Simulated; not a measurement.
Consider ZrO2 in the fluorite structure (space group Fm-3m, No. 225; a = 5.116 Å). Axes: x, y, z lie along the cube axes.

Calculations: Kohn–Sham DFT with the PBE functional, run with PAW and 420 eV plane waves, scalar-relativistic without spin-orbit coupling, earlier PAW set.

Before the change:

- Band gap = 3.32 eV

Perturbation: biaxial strain +4.59 %, plane normal [110], relaxed out of plane (Cartesian); in-plane vectors clamped, the third vector and the atoms free.

What happens to the band gap?

The band gap decreases by 0.51 eV, from 3.32 eV to 2.81 eV.

What happens to the out-of-plane strain?

The out-of-plane strain amounts to -3.78 %.

A biaxial case was relaxed in a doubled cell and then solved in the primitive one. Stability against distortions was not tested. This is not the structure that ZrO2 has at room temperature and ambient pressure.
